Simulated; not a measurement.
## WO3: isotropic strain −0.70 %

Take WO$_{3}$ (space group P4/nmm, No. 129; a = 5.343 Å, c = 4.015 Å) as the base.

The change: every lattice vector is shortened by 0.70 %; the atoms relax in the strained cell.

All numbers come from PBE (PAW, without spin-orbit coupling). Settings: 6×6×8 k-points, 0.05 eV Fermi–Dirac smearing.

Volume per atom: 14.03 Å³ (base 14.33 Å³)
Space group: P4/nmm (No. 129) (base P4/nmm (No. 129))
Shortest interatomic distance: 1.752 Å (base 1.752 Å)
Energy relative to the base (free energy F): +3.3 meV/atom
Pressure (mean of the normal stresses, compression positive): 3.58 GPa (base 0.00 GPa)
Band gap: 0.63 eV (an upper bound: an edge found on the path is not a true extremum; the changed cell) (base 0.62 eV)

Spin-orbit coupling, missing from the scalar runs, can matter with W. No phonon test of stability was made.
